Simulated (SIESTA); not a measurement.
## Parameter sweep on P2Pt5 (C2/c, 14 atoms in the cell)

```xyz
14
Lattice="5.4375 -2.7061 0.0000 5.4375 2.7061 0.0000 -1.2505 0.0000 7.3626" Properties=species:S:1:pos:R:3 pbc="T T T"
P      3.4345    -0.5097     1.6467
P      6.1899     0.5097     5.7159
P      6.8152    -0.5097     2.0346
P      2.8093     0.5097     5.3281
Pt     5.5198    -1.2195     7.1312
Pt     4.1046     1.2195     0.2315
Pt     3.4793    -1.2195     3.9128
Pt     6.1451     1.2195     3.4498
Pt     6.2628    -1.4905     4.3886
Pt     3.3617     1.4905     2.9741
Pt     2.7364    -1.4905     6.6554
Pt     6.8880     1.4905     0.7073
Pt     4.4996     2.1044     5.5220
Pt     5.1248    -2.1044     1.8407
```

Base run A: LDA PW92, numerical atomic orbitals DZP, PseudoDojo LDA standard norm-conserving potentials (rewritten from UPF to PSML) in SIESTA, self-consistent single point.

Its settings: XC.functional = LDA; XC.authors = PW92; potentials = PseudoDojo LDA standard; PAO.BasisSize = DZP; PAO.EnergyShift = 0.01 Ry; MeshCutoff = 400 Ry; kgrid.MonkhorstPack = 6 6 4; OccupationFunction = MP; OccupationMPOrder = 0; ElectronicTemperature = 0.2 eV; MaxSCFIterations = 150; SCF.Mixer.Method = Pulay; SCF.Mixer.Weight = 0.1; SCF.Mixer.History = 8; SCF.DM.Tolerance = 1.0E-05.

The starting cell comes from a database of computed structures (which also holds hypothetical and non-ambient phases and stackings), without a prior relaxation at this level. Spin polarisation is off. Values carry the incompleteness of an atom-centred basis. In the base run, with a pressure of about -9 GPa the cell is away from its equilibrium volume at this level.

ΔF is the free energy per atom less that of run A. 

Run A gave: pressure (GPa) -8.58; largest force (eV/Å) 0.416; k-points 89.

Runs:
- B: kgrid.MonkhorstPack = 3 3 2
- C: kgrid.MonkhorstPack = 3 3 2 shifted by 0.5 0.5 0.5
- D: kgrid.MonkhorstPack = 4 4 3
- E: kgrid.MonkhorstPack = 4 4 3 shifted by 0.5 0.5 0.5
- F: kgrid.MonkhorstPack = 5 5 3
- G: kgrid.MonkhorstPack = 5 5 3 shifted by 0.5 0.5 0.5
- H: kgrid.MonkhorstPack = 6 6 4 shifted by 0.5 0.5 0.5
- I: kgrid.MonkhorstPack = 6 6 4 shifted by 0.0 0.0 0.5

**Question.** What does run D change against A?

**Answer.** The free energy drops by 1.1 meV/atom, the pressure hardly changes (-8.58 to -8.66 GPa) and the largest force moves little (0.416 to 0.410 eV/Å). The drop in free energy is within the scatter of the k-mesh: merely shifting run A's own mesh (runs H and I) moves it by nearly as much, so neither its sign nor its size carries meaning.

```json
[
 {"run": "A", "ΔF (meV/atom)": "0.00", "pressure (GPa)": "-8.58", "largest force (eV/Å)": "0.416", "k-points": "89"},
 {"run": "B", "ΔF (meV/atom)": "2.3", "pressure (GPa)": "-8.49", "largest force (eV/Å)": "0.370", "k-points": "11"},
 {"run": "C", "ΔF (meV/atom)": "-7.0", "pressure (GPa)": "-8.62", "largest force (eV/Å)": "0.545", "k-points": "9"},
 {"run": "D", "ΔF (meV/atom)": "-1.12", "pressure (GPa)": "-8.66", "largest force (eV/Å)": "0.410", "k-points": "28"},
 {"run": "E", "ΔF (meV/atom)": "0.47", "pressure (GPa)": "-8.54", "largest force (eV/Å)": "0.401", "k-points": "24"},
 {"run": "F", "ΔF (meV/atom)": "-1.95", "pressure (GPa)": "-8.62", "largest force (eV/Å)": "0.440", "k-points": "38"},
 {"run": "G", "ΔF (meV/atom)": "0.79", "pressure (GPa)": "-8.57", "largest force (eV/Å)": "0.403", "k-points": "45"},
 {"run": "H", "ΔF (meV/atom)": "-0.92", "pressure (GPa)": "-8.56", "largest force (eV/Å)": "0.414", "k-points": "72"},
 {"run": "I", "ΔF (meV/atom)": "-0.97", "pressure (GPa)": "-8.56", "largest force (eV/Å)": "0.414", "k-points": "72"}
]
```
